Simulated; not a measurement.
**Ru (Fm-3m, No. 225, 1 atom in the cell; start COD 1534914; another form than the element's usual one): bulk modulus by level of theory**

No measured value is used here.

```csv
level (code),value (GPa),cell (Å³/atom)
LDA,361,13.15
PBE,307,13.83
PBEsol,342,13.38
r²SCAN,333,13.58
```

LDA, PBE, PBEsol, r²SCAN: the bulk modulus is −V dP/dV from two relaxed cells at ±2 % in volume. LDA, PBE, PBEsol, r²SCAN: the relaxation could not lower the start's symmetry, so the cell can be a saddle point above a distorted one. Each level is taken at its own relaxed cell. Cutoffs differ between the levels. The program's density-functional and Hartree–Fock values are scalar-relativistic unless marked +SOC, with PAW data made under PBE.

The program is an electronic-structure code.
